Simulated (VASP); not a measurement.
Hf: transverse stress against strain

Hf (hcp, P6_3/mmc, 22.241 Å³/atom and stress up to 0.25 GPa in the relaxed cell, c along z) under an equal strain ε along x and y, with z held. r2SCAN in VASP (plane waves, PAW), 480 eV, 18×18×10 Γ-centred mesh, Methfessel-Paxton smearing 0.10 eV; ions are relaxed, or left where forces stay under 0.02 eV/Å, within the symmetry of each cell. Stress is positive for a compressed cell.

Here s stands for strain and y for stress zz.

| strain (%) | stress zz (GPa) |
|---|---|
| -3.00 | ? |
| -2.50 | 3.48 |
| 0.00 | -0.25 |
| 0.50 | -0.92 |
| 2.50 | -3.35 |

Problem. Using a straight line, estimate the missing y at s = -3.00 from the other rows, showing the fit.

Solution. Means: s 0.12500, y -0.260. About the means, the sum of products is -17.405 and the sum of squares of s is 12.688; the slope is their ratio. Least squares gives y = -0.089 - 1.3718·s. Residuals (row less fit): 0.139, -0.161, -0.145, 0.168; standard error 0.218 (degrees of freedom: 2). The slope gives the elastic constant 2C13 = about 140 GPa. At the withheld row, y = -0.089 - 1.3718 × (-3.0) = 4.026 GPa. The calculation gives 4.29 GPa, 0.264 GPa above the prediction (3.5 % of the range of y in the table). The row lies outside the fitted rows, so this is an extrapolation. From the scatter of the fitted rows alone, a prediction at this place has a standard error of 0.309 GPa, so the miss is 0.9 times that.

A polynomial of degree 2 through the 5 other runs of the series gives 4.30 there, so most of the miss is curvature that the fit leaves out. In a metal these values are sensitive to mesh and smearing; energies are taken to zero smearing, stresses follow the free energy. Rows are the converged runs of the series near zero and its far end, less any whose ions stayed unrelaxed beside relaxed ones; series whose fitted rows scatter by over a few per cent of the range, as at a crossing or softening among them, aren't shown in this form. Most that stay on the fit to the last digits aren't either.
